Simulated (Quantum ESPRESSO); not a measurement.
Worked example: self-consistent single point of Sr₂Zn₂As₃ (C2/m, 14 atoms in the cell) in Quantum ESPRESSO.

Method: LDA (PZ), PSlibrary PAW (LDA) pseudopotentials (plane waves; Quantum ESPRESSO).

```
CELL_PARAMETERS angstrom
      8.10600    -2.13770     0.00000
      8.10600     2.13770     0.00000
     -7.07264     0.00000     9.63845
ATOMIC_POSITIONS crystal
  Sr 0.26694 0.26694 0.66409
  Sr 0.73306 0.73306 0.33591
  Sr 0.39248 0.39248 0.04821
  Sr 0.60752 0.60752 0.95179
  Zn 0.03802 0.03802 0.31432
  Zn 0.96198 0.96198 0.68568
  Zn 0.41130 0.41130 0.34890
  Zn 0.58870 0.58870 0.65110
  As 0.07517 0.07517 0.12467
  As 0.92483 0.92483 0.87533
  As 0.15194 0.15194 0.79726
  As 0.84806 0.84806 0.20274
  As 0.38920 0.38920 0.54186
  As 0.61080 0.61080 0.45814
```

Reference input (self-consistent single point, DFT, LDA (PZ), plane waves, PSlibrary PAW (LDA) pseudopotentials): ecutwfc = 50 Ry; ecutrho = 350 Ry; occupations = smearing; smearing = marzari-vanderbilt; degauss = 0.0036749 Ry; K_POINTS = automatic 5 5 2 0 0 0; conv_thr = 1e-10 Ry; mixing_beta = 0.7. This run's input differs from it in these lines:

```diff
@@ -13,3 +13,3 @@
    ecutwfc = 50
-   ecutrho = 350
+   ecutrho = 100
    occupations = 'smearing'
```

Log, with long lists cut:

```
     Self-consistent Calculation

     iteration #  1     ecut=    50.00 Ry     beta= 0.70

     Threshold (ethr) on eigenvalues was too large:
     Diagonalizing with lowered threshold

     total energy              =   -2984.26047150 Ry
     estimated scf accuracy    <       0.28136831 Ry

     iteration #  2     ecut=    50.00 Ry     beta= 0.70

     total energy              =   -2984.29814716 Ry
     estimated scf accuracy    <       0.12714186 Ry

     iteration #  3     ecut=    50.00 Ry     beta= 0.70

     WARNING: integrated charge=   118.00063700, expected=   118.00000000

     total energy              =   -2984.31577418 Ry
     estimated scf accuracy    <       0.14389970 Ry

   [... 9 blocks of this kind left out ...]

     iteration # 13     ecut=    50.00 Ry     beta= 0.70

     total energy              =   -2984.34144559 Ry
     estimated scf accuracy    <          2.0E-10 Ry

     iteration # 14     ecut=    50.00 Ry     beta= 0.70
     End of self-consistent calculation

     the Fermi energy is     7.9554 ev

!    total energy              =   -2984.34144559 Ry
     estimated scf accuracy    <          4.1E-11 Ry
     smearing contrib. (-TS)   =      -0.00006380 Ry
     internal energy E=F+TS    =   -2984.34138179 Ry

     convergence has been achieved in  14 iterations

     Forces acting on atoms (cartesian axes, Ry/au):

     atom    1 type  1   force =    -0.00013113    0.00000000   -0.00184095
     atom    2 type  1   force =     0.00013113    0.00000000    0.00184095
     atom    3 type  1   force =     0.00246404    0.00000000    0.00581345
     atom    4 type  1   force =    -0.00246404    0.00000000   -0.00581345
     atom    5 type  2   force =     0.00132938    0.00000000   -0.00228940
   [... lines left out ...]

     Total force =     0.019735     Total SCF correction =     0.000024

          total   stress  (Ry/bohr**3)                   (kbar)     P=      -36.80
  -0.00024846   0.00000000   0.00000262          -36.55        0.00        0.38
   0.00000000  -0.00025021   0.00000000            0.00      -36.81        0.00
   0.00000262   0.00000000  -0.00025191            0.38        0.00      -37.06

   JOB DONE.
```

The run converged in 14 iterations. Against the reference run the free energy goes down by 1.2 meV/atom, the pressure moves little (-3.77 to -3.68 GPa) and the largest force hardly changes (0.210 to 0.209 eV/Å). The full log also holds: “WARNING: integrated charge=   118.00063700, expected=   118.00000000”. The reference run gives nearly the same charge warnings, so they do not come from the lower ecutrho. What the change does bring is the message “ecutrho < 4*ecutwfc, are you sure?”: the density cutoff is now too low to hold all products of the wavefunctions' plane waves, so the small shifts seen here are no proof that such a setting is safe elsewhere.

The starting cell comes from a database of published, mostly measured structures (it also holds non-ambient and calculated ones), without a prior relaxation at this level. The run gives no clean gap (levels at the Fermi energy touch, overlap or are partly filled at this smearing), which alone does not show that the compound is a metal.

Cost on one core of a shared machine: roughly 10 min.
